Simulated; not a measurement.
Fermi-surface data of Co2Si (Pnma)

```
Co2Si
1.0
    4.80644     0.00000     0.00000
    0.00000     3.66927     0.00000
    0.00000     0.00000     6.97445
Co Si
8 4
Direct
  0.82685   0.75000   0.56494
  0.17315   0.25000   0.43506
  0.67315   0.25000   0.06494
  0.32685   0.75000   0.93506
  0.53834   0.25000   0.71890
  0.46166   0.75000   0.28110
  0.96166   0.75000   0.21890
  0.03834   0.25000   0.78110
  0.19942   0.25000   0.10519
  0.80058   0.75000   0.89481
  0.30058   0.75000   0.60519
  0.69942   0.25000   0.39481
```
The run started spin-polarised and ended ferromagnetic, with 1.63 μB per cell.

The numbers are results of PBEsol, rigid bands (plane waves, PAW, scalar-relativistic), not measurements. How the cell was made: cell and atoms relaxed with PBEsol.

```
Quantity                                                                      Result
-----------------------------------------------  -----------------------------------
density of states at the Fermi level               10.0 states/(eV·cell), both spins
bare Sommerfeld coefficient                                1.97 mJ/(mol of atoms·K²)
Drude plasma energy                                     2.3 (x), 2.4 (y), 2.6 (z) eV
root-mean-square Fermi velocity                                            1.7e5 m/s
resistivity times τ                              93 (x), 88 (y), 73 (z) ×10⁻²² Ω·m·s
spin polarisation of the density of states                                      0.29
spin polarisation of the conductivity (equal τ)                                 0.14
```

A metal at this level (no band gap); rigid bands, thermally averaged at 300 K, both spins. The ferromagnetic order is imposed at its 0 K moment, whatever the Curie temperature. Spin-orbit coupling is left out. τ is one relaxation time for all states.

Formula and space group known from diffraction (Crystallography Open Database), not checked to be the room-temperature form: Co2Si (Pnma).
